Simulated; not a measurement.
A computed series for Sr3SbN: pressure series

Base system: Sr$_{3}$SbN in the anti-perovskite structure (space group Pm-3m, No. 221; a = 5.207 Å; a cell from a computed database, its experimental status unchecked).

Cell and atoms are relaxed at each pressure.

Levels (PAW, earlier PAW set): PBE (420 eV, without spin-orbit coupling); r2SCAN (500 eV, spin-orbit coupling left out).

The base cell above is that of PBE; each level relaxes its own structures.

```tsv
case	lattice parameter a, PBE	lattice parameter a, r2SCAN
pressure −2 GPa	5.292 Å	___
pressure −1 GPa	5.247 Å	5.222 Å
pressure 0.9 GPa	5.174 Å	5.156 Å
pressure 2.1 GPa	5.135 Å	5.120 Å
pressure 4.5 GPa	5.066 Å	___
pressure 9 GPa	4.962 Å	4.958 Å
pressure 15 GPa	4.854 Å	___
pressure 22.5 GPa	4.750 Å	___
pressure 30 GPa	4.666 Å	4.673 Å
```

Problem. Some entries are withheld; estimate them.

Solution. 
- pressure −2 GPa, lattice parameter a, r2SCAN: 5.263 Å
- pressure 4.5 GPa, lattice parameter a, r2SCAN: 5.055 Å
- pressure 15 GPa, lattice parameter a, r2SCAN: 4.855 Å
- pressure 22.5 GPa, lattice parameter a, r2SCAN: 4.754 Å

The two levels differ by at most about 0.029 Å. They put the cases in the same order.

A case with no gap was solved on a k-mesh chosen for an insulator, which is coarse for it. Load acts through the strain it causes; cell and atoms are relaxed under it. Whether these cells are dynamically stable was not tested. No other phases were tried under pressure. The final runs are not spin-polarised.
